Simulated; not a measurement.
The parent structure is InN in the zinc blende structure (space group F-43m, No. 216; a = 4.999 Å).

Now apply this change: Ga replaces 50.0 % of the In, ordered in a cell of 8 atoms (starting symmetry Cm) and fully relaxed.

The other end (x = 1) is GaN in the zinc blende structure (space group F-43m, No. 216): 11.37 Å³/atom, gap 2.17 eV; this end may not be an ambient phase.

Levels (PAW): r2SCAN (500 eV, no spin-orbit coupling); HSE06 (420 eV, scalar-relativistic without spin-orbit coupling).

The geometry is relaxed with r2SCAN.

```
Item               Value
---------------  -------
r2SCAN band gap  0.67 eV
```

Problem. Predict the band gap from HSE06.

Solution. The band gap goes up by 0.72 eV, from 0.67 eV to 1.39 eV.

Single points use the geometry relaxed with r2SCAN. Each cell is one ordered arrangement of few atoms, which overstates ordering effects compared with a random alloy. No phonon test of stability was made. All final runs are without spin polarisation. This is not the structure that InN has at room temperature and ambient pressure. This is not the structure that GaN has at room temperature and ambient pressure.
